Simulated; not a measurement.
This input is the reference run, AlN in the rock salt structure (space group Fm-3m, No. 225; a cell from a computed database, its experimental status unchecked), computed with PBEsol/PAW, scalar-relativistic without spin-orbit coupling:

Input:
```yaml
crystal:
  lattice:
    - [0, 2.0226208896, 2.0226208896]
    - [2.0226208896, 0, 2.0226208896]
    - [2.0226208896, 2.0226208896, 0]
  atoms:
    - { symbol: Al, position: [0.5, 0.5, 0.5] }
    - { symbol: N, position: [0, 0, 0] }
basis: { ecutwfc: 420, ecutrho_ratio: 4, xc_grid: 2, fft_grid_basis: typed }
kpoints: { mp_grid: { grid: [14, 14, 14] } }
hamiltonian:
  xc: pbesol
  dispersion: none
  pseudopotentials: { kind: paw }
scf: { occupations: { method: fermi_dirac, width: 0.05 }, convergence: { dr2_threshold: 0.0000000002 } }
output: { forces: true, stress: true }
```

**Question.** Write the input for this change: a pure shear with ε_yz = ε_zy = 0.0074; the atoms relax in the strained cell.

**Answer.** 
Input:
```yaml
crystal:
  lattice:
    - [0, 2.0375882842, 2.0375882842]
    - [2.0226208896, 0.0149673946, 2.0226208896]
    - [2.0226208896, 2.0226208896, 0.0149673946]
  atoms:
    - { symbol: Al, position: [0.5, 0.5, 0.5] }
    - { symbol: N, position: [0, 0, 0] }
basis: { ecutwfc: 420, ecutrho_ratio: 4, xc_grid: 2, fft_grid_basis: typed }
kpoints: { mp_grid: { grid: [14, 14, 14] } }
hamiltonian:
  xc: pbesol
  dispersion: none
  pseudopotentials: { kind: paw }
scf: { occupations: { method: fermi_dirac, width: 0.05 }, convergence: { dr2_threshold: 0.0000000002 } }
relax: { f_tol: 0.005, max_steps: 50 }
output: { forces: true, stress: true }
checkpoint: { write: state.ck, write_every: 1000 }
```
This is the input that was run.

Whether these cells are dynamically stable was not tested. This is not the structure that AlN has at room temperature and ambient pressure.
